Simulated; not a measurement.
The parent structure is TlI in the CsCl type structure (space group Pm-3m, No. 221; a = 4.2452 Å; a model cell). Axes: x, y, z lie along the cube axes.

All numbers come from plane-wave PAW DFT at the r2SCAN level (unnamed code 500 eV), without spin-orbit coupling.

Modification: the cell is compressed by 4.00 % along z with no lateral relaxation; the atoms relax in the strained cell.

Q: Predict the stress tensor and what it implies for the stiffness.

A: Stress of the strained cell less that of the base (GPa, compression positive):
```
   0.53    0.00    0.00
   0.00    0.53    0.00
   0.00    0.00    1.67
```

Then −Δσ_ii/ε with ε = -0.0400 gives secant stiffness values (nonlinear terms included at this strain): C33 ≈ 42 GPa, C13 ≈ 13 GPa and C23 ≈ 13 GPa.

As a check, the harmonic strain energy −½ V₀ Δσ:ε is 8.0 meV/atom; the computed energy rise is 7.6 meV/atom.

Stability against distortions was not tested.
